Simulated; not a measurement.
A structure of blue-P on blue-P (facing atoms over hollows or bridges; blue-P a predicted or substrate-bound sheet, here free) off equilibrium:

```xyz
4
Lattice="3.2539 0.0000 0.0000 -1.6269 2.8179 0.0000 0.0000 0.0000 23.8300" Properties=species:S:1:pos:R:3 pbc="T T T"
P      0.0000     1.8786     9.0000
P      1.6269     0.9393    10.2400
P      0.0000     1.8786    13.5900
P      1.6269     0.9393    14.8300
```

All values below come from PBE+D3(BJ) (plane waves to 420 eV, PAW). Spin–orbit coupling is left out. Its k-point mesh 12×12×1, Fermi–Dirac width 0.01 eV. A dipole correction is on.

Task: What forces act on the atoms (eV/Å, in the order given)?

Result: 
```csv
atom,Fx,Fy,Fz
P1,0.000,0.000,-0.075
P2,0.000,0.000,0.128
P3,0.000,0.000,-0.128
P4,0.000,0.000,0.075
```
